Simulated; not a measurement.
Starting structure for a constructed model of the (111) surface of fcc Cu, a pseudomorphic layer of Os in the host's stacking (bottom of the slab: a bare face, its two planes held).

```xyz
7
Lattice="2.5668 0.0000 0.0000 -1.2834 2.2229 0.0000 0.0000 0.0000 29.0000" Properties=species:S:1:pos:R:3 pbc="T T T"
Cu     0.0000     1.4819     8.0258
Cu     1.2834     0.7410    10.1216
Cu     0.0000     0.0000    12.2174
Cu     0.0000     1.4819    14.3132
Cu     1.2834     0.7410    16.4089
Cu     0.0000     0.0000    18.5047
Os     0.0000     1.4819    20.9742
```

Method: PBE (plane waves to 420 eV, PAW).

Slab: 7 atoms, 12.9 Å thick at the start with caps and adatoms (thin: gaps and levels are the slab's own); k 17x17x1, smearing 0.1 eV, dipole-corrected; 2 atoms held, the rest relaxed; held to the start's symmetry, so lower structures may exist; no spin, no spin-orbit, no U. Held atoms (counted from 1): 1, 2.

Which atoms move most when this structure relaxes, how far, and what energy is gained?

the energy falls by 0.15 eV. In PBE it is, or lies within 0.01 eV a 1x1 cell of, the lowest of the 2 structures of its composition computed so far; subsurface sites and larger cells were not tried. Moves over a fifth of the largest (Å, atoms counted from 1):

```csv
atom,Δx,Δy,Δz
Os7,0.00,0.00,-0.26
```

Path of the relaxation:

| step | E − E_final (eV) | largest force component (eV/Å) |
|---|---|---|
| 1 | 0.150 | 0.948 |
| 2 | 0.002 | 0.081 |
| 3 | 0.000 | 0.018 |
| 4 | 0.000 | 0.018 |
| 5 | 0.000 | 0.002 |
